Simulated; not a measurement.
Al2O3: pressure series

Start from Al$_{2}$O$_{3}$ (space group Cmc2_1, No. 36; a = 9.7051 Å, b = 5.5304 Å, c = 4.9406 Å; a cell from a computed database, its experimental status unchecked).

Cell and atoms are relaxed at each pressure.

The values are results of DFT with PBEsol, PAW potentials and a 420 eV plane-wave cutoff, scalar-relativistic without spin-orbit coupling, not measurements.

```csv
pressure (GPa),volume per atom (Å³/atom)
0,13.259
0.3,13.212
0.7,13.148
1.5,13.016
3,12.754
5,12.374
7.5,?
10,11.390
```

Problem. Fit the third-order Birch–Murnaghan form P(V) = (3B₀/2)[(V₀/V)^(7/3) − (V₀/V)^(5/3)]·[1 + (3/4)(B₀′ − 4)((V₀/V)^(2/3) − 1)] (squares taken in P) to the rows shown and predict the withheld row.

Solution. Least squares on the printed values gives V₀ = 13.269 Å³/atom, B₀ = 75.2 GPa, B₀′ = -0.5; this predicts 11.922 Å³/atom, and the run gives 11.875 Å³/atom, 0.047 lower.

Load acts through the strain it causes; cell and atoms are relaxed under it. Whether these cells are dynamically stable was not tested. Competing high-pressure phases were not computed.
